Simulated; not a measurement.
System: CsCl-type TiCo. Method: PBEsol (PAW).

Input:

Input:
```yaml
crystal:
  lattice:
    - [2.995, 0.0, 0.0]
    - [0.0, 2.995, 0.0]
    - [0.0, 0.0, 2.995]
  atoms:
    - { symbol: Ti, position: [0.0, 0.0, 0.0] }
    - { symbol: Co, position: [0.5, 0.5, 0.5] }
basis:
  ecutwfc: 520
  ecutrho_ratio: 4
  xc_grid: 2
kpoints:
  mp_grid: { grid: [18, 18, 18] }
hamiltonian:
  xc: pbesol
  dispersion: none
  pseudopotentials: { kind: paw }
scf:
  occupations: { method: fermi_dirac, width: 0.05 }
  convergence: { dr2_threshold: 0.0000000002 }
output:
  forces: true
  stress: true
  eigenvalues: true
```

Question: How many irreducible k-points, plane waves at Γ does the program set up, and what pressure does the run end with?

Answer: 220 irreducible k-points, 739 plane waves at Γ; P = -10.79 GPa, so the cell is stretched and would shrink at this level.

Excerpt of the program's output:

```
Crystal: 2 atoms, lattice volume = 26.865 Å³
Basis set: ecut = 520 eV, 739 PW (Γ), exchange–correlation on 48×48×48 points (8 copies of the dense FFT grid, shifted against one another)
Bands: 19, of which v1, the nominal top of the filled ones, is band 15 counted from 1 (14 counted from 0)
Symmetry: 48 space group operations
Space group: Pm-3m (ITA 221), of the structure as read, at distance tolerance 3.0e-5 Å
k-points: 220 of 5832
Functional: x = pbesol(κ = 0.804, μ = 0.12345679012345678), c = pbesol(β = 0.046)
SCF iter   1: F=—  HF=-7567.662501 eV  |F-HF|=—  |Δ(HF+E_count)|=         —  Δρ=2.06e-2  dr2=6.55e-2
SCF iter   2: F=—  HF=-7567.655002 eV  |F-HF|=—  |Δ(HF+E_count)|=   7.50e-3  Δρ=4.41e-3  dr2=2.48e-3
  ...
SCF iter   6: F=—  HF=-7567.654429 eV  |F-HF|=—  |Δ(HF+E_count)|=   6.83e-7  Δρ=8.73e-7  dr2=4.58e-11
SCF iter   7: F=-7567.654429 eV  HF=-7567.654429 eV  |F-HF|=8.55e-11  |Δ(HF+E_count)|=  5.00e-11  Δρ=7.49e-7  dr2=8.34e-11
SCF 1 converged in 7 iterations: F = -7567.654429 eV  dr2 = 8.34e-11
SCF converged after 7 iterations
Free energy (F): -7567.654429 eV
Internal energy: -7567.630525 eV  (E = F + TS)
E sigma→0 (E₀):  -7567.642477 eV
Fermi energy:    16.284760 eV
--- Forces (eV/Å), atoms counted from 1 ---
  atom   1  Ti     0.00000000    -0.00000000     0.00000000
  atom   2  Co     0.00000000    -0.00000000     0.00000000
--- Stress (GPa, compression-positive) ---
      -10.791808       0.000000       0.000000
        0.000000     -10.791808       0.000000
        0.000000       0.000000     -10.791808
  P = ⅓ Tr σ = -10.7918 GPa (-107.918 kbar)
```

The PAW data were made under PBE.

Note: cell and atoms aren't relaxed at this level (pressure -10.8 GPa).

The program is a first-principles code.
